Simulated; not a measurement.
Start from SrTe in the rock salt structure (space group Fm-3m, No. 225; a = 6.6067 Å). Axes: x, y, z lie along the cube axes.

Structures relaxed with PBEsol, PAW, 420 eV (no spin-orbit coupling).

Base:

Simulated powder pattern, Mo Kα, λ = 0.71073 Å (kinematic, ideal powder, no thermal factors, no anomalous dispersion; the 10 strongest lines at most, above 2 %, up to 2θ = 40°):

| 2θ (°) | I/Imax (%) | hkl |
|---|---|---|
| 10.69 | 5.2 | (111) |
| 12.35 | 100 | (200) |
| 17.50 | 82 | (220) |
| 21.48 | 31 | (222) |
| 24.85 | 15 | (400) |
| 27.84 | 44 | (420) |
| 30.56 | 33 | (422) |
| 35.43 | 10 | (440) |
| 37.66 | 21 | (442) |
| 39.78 | 14 | (620) |

After one change:

Simulated powder pattern, Mo Kα, λ = 0.71073 Å (kinematic, ideal powder, no thermal factors, no anomalous dispersion; the 10 strongest lines at most, above 2 %, up to 2θ = 40°):

| 2θ (°) | I/Imax (%) |
|---|---|
| 12.29 | 100 |
| 12.37 | 49 |
| 17.41 | 41 |
| 17.47 | 81 |
| 21.41 | 46 |
| 27.70 | 22 |
| 27.73 | 22 |
| 27.84 | 22 |
| 30.43 | 33 |
| 37.57 | 17 |

**Question.** Which of these changes matches the shifts?
(A) biaxial strain −3.00 %, plane normal [001], relaxed out of plane
(B) biaxial strain +0.50 %, plane normal [001], relaxed out of plane
(C) biaxial strain −1.50 %, plane normal [001], relaxed out of plane
(D) biaxial strain +2.50 %, plane normal [001], relaxed out of plane

**Answer.** B, biaxial strain +0.50 %, plane normal [001], relaxed out of plane. Its volume per atom is 36.36 Å³ against 36.05 Å³, and its space group is I4/mmm (No. 139).

Whether these cells are dynamically stable was not tested.
